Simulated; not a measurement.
One structure in several materials: cuboid of 4 by 4 by 2 atoms, bare {100} faces. Model cells with vacuum, each cut from its own PBE crystal and relaxed in the symmetry of the start. Spin was allowed only where a name says so.

Candidates: NaF (rock salt); LiCl (rock salt); LiH (rock salt); LiF (rock salt). No spin-orbit coupling.

### Question
Put the candidates in order of gap, lowest first, for PBE run with an electronic-structure code.

### Answer
LiH (rock salt) (3.5 eV), NaF (rock salt) (5.1 eV), LiCl (rock salt) (5.8 eV), LiF (rock salt) (6.5 eV)
